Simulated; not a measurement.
Here is the system:

```xyz
2
Lattice="0.0642 2.7828 2.7828 2.7828 0.0642 2.7828 2.7828 2.7828 0.0642" Properties=species:S:1:pos:R:3 pbc="T T T"
Al     0.0089     0.0089     0.0089
P      1.3985     1.3985     1.3985
```

All values below come from PBE with spin-orbit coupling, rigid bands (plane waves, PAW). Condition of this run: uniaxial stress along [111] of -4.2 GPa (compression positive) (the target of the relaxation). Cell: cell and atoms relaxed with PBEsol, then loaded as said.

Problem. What conductivity effective mass do dilute electrons have at 300 K, taken from the conductivity averaged over directions?

Solution. 0.35 mₑ.

Problem. What conductivity effective mass do dilute holes have at 300 K, again from the conductivity averaged over directions?

Solution. 0.61 mₑ.

Problem. And the band gap?

Solution. 1.48 eV at this level; semilocal functionals usually fall short of the measured gap.

Rigid bands, one relaxation time for all states, no polarons. Under this stress the masses along [111] and across it differ, most of all for holes. Geometry: cell and atoms relaxed with PBEsol.
